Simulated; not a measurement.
Cost and result by functional for the surface energy of the (101) surface of C54 TiSi2 in its 1x1 cell (cut with top plane 4 Si + 2 Ti, bottom plane 4 Si + 2 Ti), outermost plane spacing 2.10 Å in the ideal cut, in the program (plane waves, PAW). Single points on the PBE structure, on one kind of machine; costs are rough ratios of the slab run's core time (references not counted) to the cheapest single point. r2SCAN's cost holds its higher cutoff (500 against 420 eV). Differences are taken against r2SCAN for comparison alone: no measured value is at hand, so the table doesn't rank accuracy.

Set-up: 36 atoms, Si24Ti12, 10.5 Å thick at the start (thin: gaps and levels are the slab's own); mesh 8x5x1; 0.1 eV smearing; dipole correction on; all atoms relaxed; start symmetry kept, larger cells not searched; no spin, no spin-orbit, no U. These notes are the PBE run's.

| functional | relative cost | surface energy (J/m²) | less r2SCAN (J/m²) |
|---|---|---|---|
| LDA | 1 | 2.13 | 0.21 |
| RPBE | 1 | 1.68 | -0.24 |
| PBEsol | 1 | 2.07 | 0.15 |
| r2SCAN | 2 | 1.92 | 0.00 |
| PBE (the relaxed run's value) | – | 1.83 | -0.09 |

The values span 0.45 J/m², while the single points' costs differ by a factor of roughly 2. Differences are of unrounded values.

The program is a quantum-chemistry and plane-wave code.
